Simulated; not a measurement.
A self-consistent single point of Zr (Im-3m, 1 atom in the cell) with the unnamed code.

Method: LDA (PW92), default PAW files made with PBE (plane waves; the unnamed code).

```
CELL_PARAMETERS angstrom
     -1.81000     1.81000     1.81000
      1.81000    -1.81000     1.81000
      1.81000     1.81000    -1.81000
ATOMIC_POSITIONS crystal
  Zr 0.00000 0.00000 0.00000
```

Reference input (self-consistent single point, DFT, LDA (PW92), plane waves, default PAW files made with PBE): basis.ecutwfc = 30.9 Ry; kpoints.mp_grid.grid = 10 10 10; hamiltonian.xc = lda; hamiltonian.pseudopotentials = {kind: paw} (the program's default PAW files); scf.occupations.method = cold; scf.occupations.width = 0.0037 Ry. This run's input differs from it in these lines:

Unnamed-code input:
```diff
@@ -16,3 +16,3 @@
 scf:
-  occupations: { method: cold, width: 0.0037 Ry }
+  occupations: { method: cold, width: 0.0367 Ry }
 output:
```

Log, with long lists cut:

```
SCF iter   1: F=—  HF=-4077.335193 eV  |F-HF|=—  |Δ(HF+E_count)|=         —  Δρ=5.44e-3  dr2=4.29e-3  ethr=1.77e-3  ⟨swp⟩=5.0  Hψ=2493  notcnv=0
all-band conjugate gradients solve this SCF's bands
preconditioner: auto → none
SCF iter   2: F=—  HF=-4077.334087 eV  |F-HF|=—  |Δ(HF+E_count)|=   1.11e-3  S|Δr|=    0.00e0  Δρ=2.46e-3  dr2=5.29e-4  ethr=3.58e-5  ⟨swp⟩=1.0  Hψ=852  notcnv=0
SCF iter   3: F=—  HF=-4077.334139 eV  |F-HF|=—  |Δ(HF+E_count)|=   5.19e-5  S|Δr|=    0.00e0  Δρ=6.04e-4  dr2=3.48e-5  ethr=4.41e-6  ⟨swp⟩=1.0  Hψ=470  notcnv=0
SCF iter   4: F=—  HF=-4077.334143 eV  |F-HF|=—  |Δ(HF+E_count)|=   4.19e-6  S|Δr|=    0.00e0  Δρ=2.60e-5  dr2=6.50e-8  ethr=8.33e-10  ⟨swp⟩=4.9  Hψ=2583  notcnv=0
SCF iter   5: F=-4077.334143 eV  HF=-4077.334143 eV  |F-HF|=1.43e-9  |Δ(HF+E_count)|=  3.99e-10  S|Δr|=    0.00e0  Δρ=5.56e-6  dr2=2.83e-9  ethr=5.42e-10  ⟨swp⟩=2.4  Hψ=1634  notcnv=0
SCF 1 converged in 5 iterations: F = -4077.334143 eV  dr2 = 2.83e-9
Stability not checked (fill_not_monotonic)
Free energy (F): -4077.334143 eV
Internal energy: -4077.315390 eV  (E = F + TS)
E sigma→0 (E₀):  -4077.327892 eV
Entropy (-TS):   -0.018753 eV (-18.753 meV/atom)
Fermi energy:    13.148635 eV
--- Forces (eV/Å), atoms counted from 1 ---
  atom   1  Zr    -0.00000000    -0.00000000    -0.00000000
--- Stress (GPa, compression-positive) ---
       -9.458993      -0.000000      -0.000000
       -0.000000      -9.458993      -0.000000
        0.000000       0.000000      -9.458993
  P = ⅓ Tr σ = -9.4590 GPa (-94.590 kbar)
  The stress holds the Pulay correction. Without it, at fixed plane waves, as pw.x and ABINIT print it: P = -9.4712 GPa
```

The run converged in 5 iterations. Against the reference run the free energy is nearly the same (within 1 meV/atom) and the pressure goes from -10.05 to -9.46 GPa.

The starting cell comes from a database of published, mostly measured structures (it also holds non-ambient and calculated ones), without a prior relaxation at this level. With a pressure of about -9 GPa the cell is away from its equilibrium volume at this level. The unnamed code's pressure includes its estimate of the finite-basis (Pulay) stress.
